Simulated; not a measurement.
Output of an unnamed-code run (abridged):

```
WARN basis.ecutwfc = 420 eV, the default
WARN dft: RAYON_NUM_THREADS=1 ignored (pool sized by the plan → 1); use --threads N
Pseudopotentials: kind: paw
Pseudopotential: Li, paw, valence charge 3
Pseudopotential: Rh, paw, valence charge 17
Crystal: 4 atoms, lattice volume = 53.002 Å³
Basis set: ecut = 420 eV, 1037 PW (Γ), exchange–correlation on 60×60×60 points (8 copies of the dense FFT grid, shifted against one another)
Bands: 17, of which v1, the nominal top of the filled ones, is band 13 counted from 1 (12 counted from 0)
Symmetry: 48 space group operations
Space group: Fm-3m (ITA 225), of the structure as read, at distance tolerance 3.8e-5 Å
k-points: 10 of 125
PAW frozen core: Rh, regenerated for the run's functional, and the local potential with it
Initial density: superposition of atomic densities (chi_scale 0.1, normalization cell, long waves kept (reshape's long-wave potential 0.00 eV rms))
Initial wavefunctions: pseudopotential atomic-orbital guess
Eigensolver: davidson
Functional: x = pbesol(κ = 0.804, μ = 0.12345679012345678), c = pbesol(β = 0.046)
SCF iter   1: F=—  HF=-6950.904771 eV  |F-HF|=—  |Δ(HF+E_count)|=         —  Δρ=1.72e-1  dr2=2.70e1  ethr=3.10e-3  ⟨swp⟩=3.8  Hψ=686  notcnv=0
all-band conjugate gradients solve this SCF's bands
preconditioner: auto → Kerker (q_TF=auto, 2.423 Å⁻¹)
SCF iter   2: F=—  HF=-6948.257958 eV  |F-HF|=—  |Δ(HF+E_count)|=    2.65e0  Δρ=7.01e-2  dr2=4.75e0  ethr=3.10e-3  ⟨swp⟩=2.5  Hψ=388  notcnv=0
preconditioner: auto → none
SCF iter   3: F=—  HF=-6947.724027 eV  |F-HF|=—  |Δ(HF+E_count)|=   5.34e-1  Δρ=5.14e-3  dr2=2.06e-2  ethr=3.10e-3  ⟨swp⟩=2.0  Hψ=304  notcnv=0
SCF iter   4: F=—  HF=-6947.726292 eV  |F-HF|=—  |Δ(HF+E_count)|=   2.26e-3  Δρ=8.37e-4  dr2=6.74e-4  ethr=7.92e-5  ⟨swp⟩=2.2  Hψ=303  notcnv=0
SCF iter   5: F=—  HF=-6947.726192 eV  |F-HF|=—  |Δ(HF+E_count)|=   9.97e-5  Δρ=4.69e-4  dr2=1.31e-4  ethr=2.59e-6  ⟨swp⟩=2.0  Hψ=300  notcnv=0
SCF iter   6: F=—  HF=-6947.726174 eV  |F-HF|=—  |Δ(HF+E_count)|=   1.82e-5  Δρ=3.47e-5  dr2=1.44e-6  ethr=5.03e-7  ⟨swp⟩=2.2  Hψ=234  notcnv=0
SCF iter   7: F=—  HF=-6947.726170 eV  |F-HF|=—  |Δ(HF+E_count)|=   3.26e-6  Δρ=4.14e-6  dr2=6.34e-9  ethr=3.85e-10  ⟨swp⟩=4.6  Hψ=660  notcnv=0
SCF iter   8: F=-6947.726170 eV  HF=-6947.726170 eV  |F-HF|=1.27e-11  |Δ(HF+E_count)|=   2.04e-9  Δρ=1.36e-7  dr2=1.28e-11  ethr=2.44e-11  ⟨swp⟩=1.1  Hψ=500  notcnv=0
SCF 1 converged in 8 iterations: F = -6947.726170 eV  dr2 = 1.28e-11
SCF converged after 8 iterations
Free energy (F): -6947.726170 eV
Harris-Foulkes:  -6947.726170 eV  (|F-HF|=1.27e-11)
Internal energy: -6947.703050 eV  (E = F + TS)
E sigma→0 (E₀):  -6947.714610 eV
Entropy (-TS):   -0.023121 eV (-5.780 meV/atom)
Fermi energy:    6.775681 eV
--- Per-component energies (eV) ---
  E_band       = -527.507663
  E_kinetic    = 590.599060
  E_local      = -2881.967044  (includes V_loc(G=0)·N_el)
  E_nonlocal   = 247.132944
  E_hartree    = 1072.447926
  E_xc         = -226.029795
  E_vxc        = -285.607911  (∫ρ·V_xc dr)
  E_paw        = -3610.498005  (= ΣΔE_a)
  E_vpaw       = -342.561274  (= ΣTr[D̂ρ^β])
  E_aug_tail   = 0.000897  (compensation charges beyond the density's cutoff)
  E_ewald      = -2139.665233
  E_core_change = 0.276201  (= ΣΔE_core)
  E_smearing   = -0.023121  (= −TS)
  E_closure    = -0.000000  (closes the sum)
  Σ components = -6947.726170   (vs F -6947.726170, Δ=0.00e0)
--- Forces (eV/Å), atoms counted from 1 ---
  atom   1  Li     0.00000000     0.00000000     0.00000000
   [... zero for the other atoms too ...]
  max |Σ_I F_I| component: 3.11e-18 eV/Å
--- Stress (GPa, compression-positive) ---
       -0.487780       0.000000      -0.000000
       -0.000000      -0.487780      -0.000000
        0.000000      -0.000000      -0.487780
  P = ⅓ Tr σ = -0.4878 GPa (-4.878 kbar)
  The stress holds the Pulay correction. Without it, at fixed plane waves, as pw.x and ABINIT print it: P = -0.5014 GPa
--- Band table (eV; the first three rows and the last of 10) ---
  k-point 0: bands = ["-69.9440", "-37.9949", "-37.9036", "-37.9036", "-37.9036", "-37.3827", "-37.3584", "2.5866", "5.2519", "5.2519", "5.2519", "5.9970", "5.9970", "12.3891", "12.3891", "12.3891", "14.7126"]
  k-point 1: bands = ["-69.9440", "-37.9993", "-37.9060", "-37.9039", "-37.9039", "-37.3748", "-37.3601", "2.9655", "5.2515", "5.3481", "5.3481", "5.9287", "5.9287", "10.1013", "12.2272", "12.2272", "14.1559"]
  k-point 2: bands = ["-69.9439", "-38.0053", "-37.9106", "-37.9042", "-37.9042", "-37.3725", "-37.3528", "3.8341", "5.2732", "5.2732", "5.4848", "6.1489", "6.1489", "7.3369", "11.6936", "11.6936", "13.2789"]
  k-point 9: bands = ["-69.9439", "-37.9956", "-37.9202", "-37.9143", "-37.9023", "-37.3614", "-37.3569", "4.5896", "5.1030", "5.4445", "5.8401", "6.0809", "6.4024", "7.7571", "8.0842", "9.4384", "15.0594"]
```

The structure:

```xyz
4
Lattice="0.0000 2.9814 2.9814 2.9814 0.0000 2.9814 2.9814 2.9814 0.0000" Properties=species:S:1:pos:R:3 pbc="T T T"
Li     1.4907     1.4907     1.4907
Li     4.4721     4.4721     4.4721
Li     2.9814     2.9814     2.9814
Rh     0.0000     0.0000     0.0000
```

Reconstruct the input of this run.

Other spellings and defaults could give the same log, and not every line can be read from it. The input that was run (DFT, PBEsol, plane waves, PAW files made with PBE):

Unnamed-code input:
```yaml
# Li3Rh
crystal:
  lattice:
    - [0.000000, 2.981410, 2.981410]
    - [2.981410, 0.000000, 2.981410]
    - [2.981410, 2.981410, 0.000000]
  atoms:
    - { symbol: Li, position: [0.250000, 0.250000, 0.250000] }
    - { symbol: Li, position: [0.750000, 0.750000, 0.750000] }
    - { symbol: Li, position: [0.500000, 0.500000, 0.500000] }
    - { symbol: Rh, position: [0.000000, 0.000000, 0.000000] }
kpoints:
  mp_grid: { grid: [5, 5, 5] }
hamiltonian:
  xc: pbesol
  pseudopotentials: { paw: { folder: ./paw }, kind: paw }
scf:
  occupations: { method: fermi_dirac, width: 0.0073 Ry }
output:
  forces: true
  eigenvalues: true
  stress: true
```

The starting cell comes from a database of computed structures (which also holds hypothetical and non-ambient phases and stackings), without a prior relaxation at this level. The unnamed code's pressure includes its estimate of the finite-basis (Pulay) stress.

The unnamed code is an electronic-structure program.
